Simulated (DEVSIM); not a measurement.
System: abrupt In0.49Ga0.51P p-n junction, at 250 K.

```tsv
layer (left to right)	material	thickness (μm)	Nd (cm⁻³)	Na (cm⁻³)	τn (s)	τp (s)
1	In0.49Ga0.51P	1.70	-	1.4e18	3.9e-10	3.9e-10
2	In0.49Ga0.51P	34.0	9.4e14	-	3.9e-10	3.9e-10
```

Left contact: ohmic. Right contact: ohmic. Voltage is applied to the left contact. Recombination: SRH at mid-gap, Auger. Mobility is constant in doping.

This is a model device: material constants are rounded textbook-type values typed into the input, and sizes, dopings and lifetimes were drawn at random. Values at 300 K; Nc and Nv go as T^1.5, mobilities as T to minus their exponent, the gap by Varshni's rule with the affinity fixed.

```tsv
parameter	In0.49Ga0.51P
gap (eV)	1.89
affinity (eV)	4
permittivity	11.8
Nc (cm⁻³)	9e17
Nv (cm⁻³)	1.3e19
μn (cm²/Vs)	1500
μp (cm²/Vs)	80
T exponent of μn	1.66
T exponent of μp	2
Cn (cm⁶/s)	3e-30
Cp (cm⁶/s)	3e-30
Varshni α (eV/K)	0.0005
Varshni β (K)	250
```

Model (solved in DEVSIM): 1D drift-diffusion, Boltzmann statistics, complete ionisation; no tunnelling, impact ionisation, image-force lowering or self-heating.

Problem. Tabulate band edges, carrier densities and field at zero bias.

Solution. Energies count from the Fermi level of the right contact; mesh points crowd at the junctions.

```
x (μm)   Ec (eV)  Ev (eV)  n (cm⁻³)  p (cm⁻³)  field (V/cm)
-------  -------  -------  --------  --------  ------------
0.000      1.867   -0.042     < 1e2    1.4e18           ≈ 0
0.03442    1.867   -0.042     < 1e2    1.4e18           ≈ 0
0.1168     1.867   -0.042     < 1e2    1.4e18           ≈ 0
0.3006     1.867   -0.042     < 1e2    1.4e18           ≈ 0
1.007      1.867   -0.042     < 1e2    1.4e18           ≈ 0
1.413      1.867   -0.042     < 1e2    1.4e18           ≈ 0
1.594      1.867   -0.042     < 1e2    1.4e18           ≈ 0
1.683      1.867   -0.042     < 1e2    1.4e18          -550
1.711      1.800   -0.109     < 1e2    6.1e16        -30000
1.761      1.685   -0.224     < 1e2    3.0e14        -21000
1.885      1.438   -0.472     < 1e2     3.1e9        -19000
2.356      0.694   -1.215      7000     < 1e2        -12000
3.343      0.147   -1.763    7.5e14     < 1e2          -390
5.763      0.142   -1.767    9.4e14     < 1e2           ≈ 0
15.01      0.142   -1.767    9.4e14     < 1e2           ≈ 0
26.49      0.142   -1.767    9.4e14     < 1e2           ≈ 0
31.96      0.142   -1.767    9.4e14     < 1e2           ≈ 0
34.19      0.142   -1.767    9.4e14     < 1e2           ≈ 0
35.25      0.142   -1.767    9.4e14     < 1e2           ≈ 0
35.53      0.142   -1.767    9.4e14     < 1e2           ≈ 0
35.65      0.142   -1.767    9.4e14     < 1e2           ≈ 0
35.70      0.142   -1.767    9.4e14     < 1e2           ≈ 0
```
